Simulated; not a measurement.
**By hand: formation energy of TiOs (CsCl type, Pm-3m) from the elements**

We look at the formation energy of TiOs (CsCl type, Pm-3m) from the elements. Reaction: Ti (hcp) + Os (hcp) → TiOs (CsCl type). The sign is products less reactants. The value is per atom of the solid.

TiOs (CsCl type, Pm-3m), 2 atoms in the cell; spin state with PBE: run without spin. Conventional cell: a = b = c = 3.095 Å, α = β = γ = 90.00°.

Method: PAW, neutral cells at 0 K with nuclei at rest, on structures from PBE. The program runs with its default PAW set. A dispersion term (D3(BJ), or D4 for r2SCAN) was computed beside these levels and is taken off wherever the name lacks it. The runs are scalar-relativistic, without spin-orbit coupling.

Total energies of the cells in eV, at zero smearing width. They compare only within one column; the weights balance every element.

```
cell              atoms  weight           PBE
----------------  -----  ------  ------------
TiOs (CsCl type)      2      +2  -13885.61842
Ti (hcp)              2      −1   -4999.33129
Os (hcp)              2      −1  -22769.09540
```

PBE: 2 × (-13885.61842) − (-4999.33129) − (-22769.09540) = -2.810 eV; dividing by 4 atoms gives -0.70 eV/atom.

What follows from the PBE value: A formula unit of TiOs has 2 atoms, so it forms with -0.7025 × 2 = -1.405 eV, or -135.6 kJ/mol at 96.485 kJ/mol per eV.
